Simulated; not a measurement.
Start from YN in the rock salt structure (space group Fm-3m, No. 225; a = 4.906 Å). Axes: x, y, z lie along the cube axes.

Computed with plane-wave PAW DFT at the PBE level (unnamed code 420 eV), scalar-relativistic without spin-orbit coupling.

Strains are applied to the cell and any free atomic positions relax.

One change was made to it. Results:

The shortest interatomic distance remains 2.453 Å; the valley order (the lowest conduction-band minima on the path, energy above the VBM, named in the base's zone) goes from X along ⟨100⟩ 0.21 eV to X along [100] 0.21 eV; X along [001] 0.22 eV; the electron mass stays 1.3 mₑ along k, 0.11 mₑ across (at X); the pressure (mean of the normal stresses, compression positive) goes from zero to -7.8 kbar; the valence-band top at Γ (three highest levels, from the VBM) goes from 0.00, 0.00, 0.00 eV to 0.00, 0.00, -0.02 eV.

Q: Which change produced these results?
A. uniaxial strain ε_zz = +0.50 %
B. uniaxial strain ε_zz = +3.00 %
C. uniaxial strain ε_zz = −0.50 %

A: A, uniaxial strain ε_zz = +0.50 %. For comparison, the valley order in the other runs: uniaxial strain ε_zz = +3.00 % gives X along [100] 0.20 eV; X along [001] 0.28 eV; uniaxial strain ε_zz = −0.50 % gives X along [001] 0.18 eV; X along [100] 0.19 eV.

The levels and masses belong to the bands next to the band gap. Masses are band curvatures over ±0.01 Å⁻¹ around the edge. Along k means along the line from Γ to the band edge. No phonon test of stability was made.
